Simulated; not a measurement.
Subject: the energy of one form of C over another. The value is E(A) − E(B), in meV per atom.

A: C (Fm-3m), 22 atoms in the cell; this is a structure built by hand that this text hasn't matched to a measured one, k-point mesh 6×6×6 on the run's own vectors.
```xyz
22
Lattice="0.0000 4.5860 4.5860 4.5860 0.0000 4.5860 4.5860 4.5860 0.0000" Properties=species:S:1:pos:R:3 pbc="T T T"
C      2.2930     2.2930     2.2930
C      6.8790     6.8790     6.8790
C      3.1941     3.1941     3.1941
C      3.1941     5.9779     5.9779
C      5.9779     5.9779     3.1941
C      5.9779     3.1941     5.9779
C      5.9779     3.1941     3.1941
C      5.9779     5.9779     5.9779
C      3.1941     3.1941     5.9779
C      3.1941     5.9779     3.1941
C      2.7695     4.5860     2.7695
C      2.7695     4.5860     6.4024
C      6.4024     4.5860     2.7695
C      6.4024     4.5860     6.4024
C      2.7695     2.7695     4.5860
C      6.4024     2.7695     4.5860
C      2.7695     6.4024     4.5860
C      6.4024     6.4024     4.5860
C      4.5860     2.7695     2.7695
C      4.5860     6.4024     2.7695
C      4.5860     2.7695     6.4024
C      4.5860     6.4024     6.4024
```

B: C (graphite, P6₃/mmc), 4 atoms in the cell, k-point mesh 18×18×6 on the run's own vectors.
```
CELL_PARAMETERS angstrom
      2.46501     0.00000     0.00000
     -1.23251     2.13476     0.00000
      0.00000     0.00000     6.74110
ATOMIC_POSITIONS crystal
  C  0.00000 0.00000 0.25000
  C  0.00000 0.00000 0.75000
  C  0.33333 0.66667 0.25000
  C  0.66667 0.33333 0.75000
```

Computed with an electronic-structure code (plane waves, PAW), its PAW set soft_1, cutoff 420 eV, 500 eV for r2SCAN. The structures are at rest with PBE+D3(BJ); other levels are single points on them. Neutral cells; Fermi-Dirac smearing of at most 0.05 eV in the solids, energies taken to zero width. The lattices are those relaxed with PBE+D3(BJ), so at other levels the solids can be strained, which adds to the spread. Larger cells are relaxed from a start prepared with the learned potential CHGNet, on a coarser mesh till forces fall under 0.03 eV/Å, which some starts already meet. A dispersion term (D3(BJ), or D4 for r2SCAN) was computed beside these levels and is taken off wherever the name lacks it. Space groups of crystals are read within 0.01 Å. Static lattices, no vibrational contributions. No structure search was made; lower ones may exist. No phonons were computed, so the higher form may be unstable once its symmetry is let go.

Problem. Estimate the value that r2SCAN+D4 returns for this input.

Solution. 428 meV/atom for A less B, so C (graphite, P6₃/mmc) (B) lies lower.

Problem. What do the other levels give, and how wide is the spread?

Solution. 
```tsv
Functional	value (meV/atom)	less r2SCAN+D4
PBE+D3(BJ)	402	-26
r2SCAN	420	-8
```

The levels shown span 26 meV/atom, from PBE+D3(BJ) (402) to r2SCAN+D4 (428).

The program is a first-principles code.
